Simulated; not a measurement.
Start of a relaxation of GaP/ZnSe (001) superlattice on GaP, mixed-cation interfaces in a 2x1 pattern:

```
CELL_PARAMETERS angstrom
      7.78778     0.00000     0.00000
      0.00000     3.89389     0.00000
      0.00000     0.00000    34.20139
ATOMIC_POSITIONS crystal
  Zn 0.00000 0.00000 0.00000
  Ga 0.50000 0.00000 0.00000
  P  0.25000 0.00000 0.04024
  P  0.75000 0.00000 0.04024
  Ga 0.25000 0.50000 0.08048
  Ga 0.75000 0.50000 0.08048
  P  0.00000 0.50000 0.12072
  P  0.50000 0.50000 0.12072
  Ga 0.00000 0.00000 0.16096
  Ga 0.50000 0.00000 0.16096
  P  0.25000 0.00000 0.20119
  P  0.75000 0.00000 0.20119
  Ga 0.25000 0.50000 0.24143
  Ga 0.75000 0.50000 0.24143
  P  0.00000 0.50000 0.28167
  P  0.50000 0.50000 0.28167
  Ga 0.00000 0.00000 0.32191
  Ga 0.50000 0.00000 0.32191
  P  0.25000 0.00000 0.36215
  P  0.75000 0.00000 0.36215
  Ga 0.25000 0.50000 0.40239
  Ga 0.75000 0.50000 0.40239
  P  0.00000 0.50000 0.44263
  P  0.50000 0.50000 0.44263
  Zn 0.00000 0.00000 0.48287
  Ga 0.50000 0.00000 0.48287
  Se 0.25000 0.00000 0.52596
  Se 0.75000 0.00000 0.52596
  Zn 0.25000 0.50000 0.56906
  Zn 0.75000 0.50000 0.56906
  Se 0.00000 0.50000 0.61215
  Se 0.50000 0.50000 0.61215
  Zn 0.00000 0.00000 0.65524
  Zn 0.50000 0.00000 0.65524
  Se 0.25000 0.00000 0.69834
  Se 0.75000 0.00000 0.69834
  Zn 0.25000 0.50000 0.74143
  Zn 0.75000 0.50000 0.74143
  Se 0.00000 0.50000 0.78453
  Se 0.50000 0.50000 0.78453
  Zn 0.00000 0.00000 0.82762
  Zn 0.50000 0.00000 0.82762
  Se 0.25000 0.00000 0.87072
  Se 0.75000 0.00000 0.87072
  Zn 0.25000 0.50000 0.91381
  Zn 0.75000 0.50000 0.91381
  Se 0.00000 0.50000 0.95691
  Se 0.50000 0.50000 0.95691
```

These are PBE (plane waves to 420 eV, PAW) values and carry that method's errors. No spin–orbit coupling. Its k-point mesh 3×6×1, Fermi–Dirac width 0.01 eV.

Held fixed: cell quantities a, b, angles; free forces relaxed under 0.025 eV/Å.

### Question
What does it relax into, and how much energy is released?

### Answer
The energy falls by 0.379 eV, and the end has space group Pmm2, which the start had and the run cannot lower.

```
CELL_PARAMETERS angstrom
      7.78778     0.00000     0.00000
      0.00000     3.89389     0.00000
      0.00000     0.00000    34.46537
ATOMIC_POSITIONS crystal
  Zn 0.00000 0.00000 0.00252
  Ga 0.50000 0.00000 0.00643
  P  0.24556 0.00000 0.04179
  P  0.75444 0.00000 0.04179
  Ga 0.25273 0.50000 0.08185
  Ga 0.74727 0.50000 0.08185
  P  0.00000 0.50000 0.12116
  P  0.50000 0.50000 0.12230
  Ga 0.00000 0.00000 0.16123
  Ga 0.50000 0.00000 0.16202
  P  0.24894 0.00000 0.20152
  P  0.75106 0.00000 0.20152
  Ga 0.24910 0.50000 0.24143
  Ga 0.75090 0.50000 0.24143
  P  0.00000 0.50000 0.28165
  P  0.50000 0.50000 0.28099
  Ga 0.00000 0.00000 0.32165
  Ga 0.50000 0.00000 0.32084
  P  0.25205 0.00000 0.36112
  P  0.74795 0.00000 0.36112
  Ga 0.24374 0.50000 0.40100
  Ga 0.75626 0.50000 0.40100
  P  0.00000 0.50000 0.44115
  P  0.50000 0.50000 0.44103
  Zn 0.00000 0.00000 0.47654
  Ga 0.50000 0.00000 0.48014
  Se 0.24890 0.00000 0.52440
  Se 0.75110 0.00000 0.52440
  Zn 0.25477 0.50000 0.56782
  Zn 0.74523 0.50000 0.56782
  Se 0.00000 0.50000 0.61024
  Se 0.50000 0.50000 0.61220
  Zn 0.00000 0.00000 0.65388
  Zn 0.50000 0.00000 0.65545
  Se 0.24801 0.00000 0.69803
  Se 0.75199 0.00000 0.69803
  Zn 0.24839 0.50000 0.74145
  Zn 0.75161 0.50000 0.74145
  Se 0.00000 0.50000 0.78531
  Se 0.50000 0.50000 0.78433
  Zn 0.00000 0.00000 0.82885
  Zn 0.50000 0.00000 0.82762
  Se 0.25256 0.00000 0.87162
  Se 0.74744 0.00000 0.87162
  Zn 0.24551 0.50000 0.91505
  Zn 0.75449 0.50000 0.91505
  Se 0.00000 0.50000 0.95783
  Se 0.50000 0.50000 0.95931
```
